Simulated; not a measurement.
Base system: Ag in the fcc (Cu type) structure (space group Fm-3m, No. 225; a = 4.1489 Å; relaxed with 0.1 eV smearing). Axes: x, y, z lie along the cube axes.

Calculations: Kohn–Sham DFT with the PBE functional, run with PAW and 420 eV plane waves, spin-orbit coupling left out, earlier PAW set.

Strains are applied to the cell and any free atomic positions relax.

One change was made to it. Results:

The energy goes up by 1.9 meV/atom; the shortest interatomic distance decreases by 0.074 bohr (5.544 bohr → 5.470 bohr).

Task: What was done to the base?
A) strain tensor (xx, yy, zz, yz, xz, xy) = (−0.65, −1.01, +2.52, +0.19, −0.12, +0.50) %
B) strain tensor (xx, yy, zz, yz, xz, xy) = (−2.46, +0.38, +0.91, +1.28, +0.31, −0.76) %
C) uniaxial strain ε_xx = −1.43 %

Result: A, strain tensor (xx, yy, zz, yz, xz, xy) = (−0.65, −1.01, +2.52, +0.19, −0.12, +0.50) %. For comparison, the shortest interatomic distance in the other runs: strain tensor (xx, yy, zz, yz, xz, xy) = (−2.46, +0.38, +0.91, +1.28, +0.31, −0.76) % gives 5.445 bohr; uniaxial strain ε_xx = −1.43 % gives 5.504 bohr.

Stability against distortions was not tested.
